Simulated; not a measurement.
## Response to strain in V2O3

Start from V2O3 in the corundum structure (space group R-3c, No. 167; a = 4.973 Å, c = 14.009 Å (hexagonal axes); ferromagnetic). Axes: x lies along a and z along c of the hexagonal cell.

Strains are applied to the cell and any free atomic positions relax; under biaxial strain the out-of-plane vector relaxes too.

Calculations: r2SCAN (plane waves to 500 eV, PAW, no SOC).

Notes on the quantities. pressure: mean of the normal stresses, compression positive.

| case | pressure | volume per atom | largest site moment |
|---|---|---|---|
| base | 0.0 GPa | 10.00 Å³ | 1.54 μB |
| biaxial strain −3.79 %, plane normal [001], relaxed out of plane | 8.6 GPa | 9.62 Å³ | 1.51 μB |
| biaxial strain +1.32 %, plane normal [001], relaxed out of plane | -2.8 GPa | 10.13 Å³ | 1.55 μB |
| biaxial strain +1.76 %, plane normal [001], relaxed out of plane | -3.7 GPa | 10.17 Å³ | 1.56 μB |
| biaxial strain +2.47 %, plane normal [001], relaxed out of plane | -5.1 GPa | 10.24 Å³ | 1.56 μB |
| isotropic strain +2.95 % | ? | 10.91 Å³ | ? |

What belongs in the blanks?


- isotropic strain +2.95 %, pressure: -16.7 GPa
- isotropic strain +2.95 %, largest site moment: 1.60 μB

The magnetic state is the one reached from the starting moments; the real material's order can differ, and small cells can't hold many antiferromagnetic ones. Stability against distortions was not tested. No Hubbard U is applied, and correlation can decide whether such a compound is a metal.

The program is a code for electronic structure.
